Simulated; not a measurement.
# Defect calculation: N on the O site in beta Ga2O3

The numbers are results of PBE, PAW (plane waves to 420 eV), not measurements. Cell: 120 sites, 1×3×2 repeats of a cell of 20 atoms; final energies on a 2×2×2 shifted mesh. Site at the start: the O(1) site. Finite-size correction: monopole term and site-potential alignment. Dielectric constants: PBE linear response of the host. Host gap at this level: 2.01 eV. Finite-size and sampling errors can reach tenths of an eV here. Levels are measured in PBE's own, too narrow, gap. Spin–orbit coupling is left out. Each state is the lowest found from its start.

Formation energies E_f are given with the Fermi level at the valence-band maximum. Chemical conditions: Ga-rich (Δμ(O) = -3.04 eV, Δμ(N) = -0.88 eV, bounded by wurtzite GaN; only phases computed here count, gases as isolated molecules at 0 K). Reference phases: N: N2 molecule in a box, O: O2 molecule in a box.

Charges with a result: +1, 0, −1. Others weren't obtained, and one of them could lie lower, also by skipping a charge.

| charge | moment (μB) | point group | largest move off a lattice site (Å) | image correction with alignment (eV) | E_f, Ga-rich (eV) | above the lowest spin state (eV) |
|---|---|---|---|---|---|---|
| +1* | not spin-polarised | Cs | 0.70 | – | – | 0.00 |
| +1* | fractional | – | 0.17 | – | – | 0.72 |
| 0 | 1.0 | Cs | 0.12 | 0.00 | 2.14 | 0.00 |
| −1 | not spin-polarised | Cs | 0.10 | 0.14 | 3.79 | 0.00 |

* No formation energy or level is given for charge +1, where holes were counted in the valence band. That doesn't show that the defect has no +1 state: the lower of the two states moves an atom by 0.70 Å and lies 0.72 eV below the barely relaxed one, which points to a bound state and a possible donor level in the gap.

Point groups are those of the whole cell at tolerances of 0.03 and 0.1 Å ("near" where only the looser one holds); none is given for unsettled states.

Starting moments that weren't kept: charge +1 began with 2 μB and ended with 0.2.

Transition levels above the valence-band maximum: ε(0/−1) = 1.65 eV. Charge +1 is left out here, so the range in which the neutral state is the lowest isn't settled towards the valence band.

Flagged in the runs: a host whose relaxation on this sampling wasn't shown to rest, a strain field that reaches the edge of the cell.
